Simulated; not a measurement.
Start from Li$_{2}$Se in the anti-fluorite structure (space group Fm-3m, No. 225).

```
CELL_PARAMETERS angstrom
      0.00000     2.97241     2.97241
      2.97241     0.00000     2.97241
      2.97241     2.97241     0.00000
ATOMIC_POSITIONS crystal
  Li 0.25000 0.25000 0.25000
  Li 0.75000 0.75000 0.75000
  Se 0.00000 0.00000 0.00000
```

Cartesian axes are those of the cell as printed.

All numbers come from DFT with PBEsol, PAW potentials and a 420 eV plane-wave cutoff, no SOC.

For the base:

```
Quantity                         Value
-----------------------------  -------
Band gap                       2.82 eV
Shortest interatomic distance  2.574 Å
```

Modification: tensor shear ε_xy = +1.71 % (engineering shear γ = 0.0342), atoms relaxed at fixed cell.

Question: What happens to the energy relative to the base?

Answer: The energy increases by 1.8 meV/atom.

Question: How does this affect the stress?

Answer: The stress (xx, yy, zz, yz, xz, xy; compression positive) amounts to (0.03, 0.03, 0.04, 0.00, 0.00, -0.97) GPa.

Question: Predict the new band gap.

Answer: The band gap drops by 0.082 eV (2.82 eV → 2.73 eV).

Question: What does the calculation give for the largest internal atomic displacement after the change?

Answer: The largest internal atomic displacement is 0.015 Å.

Question: What does the calculation give for the shortest interatomic distance after the change?

Answer: The shortest interatomic distance drops by 0.0205 Å (2.574 Å → 2.554 Å).

The cells carry an imposed strain or load. Whether these cells are dynamically stable was not tested.
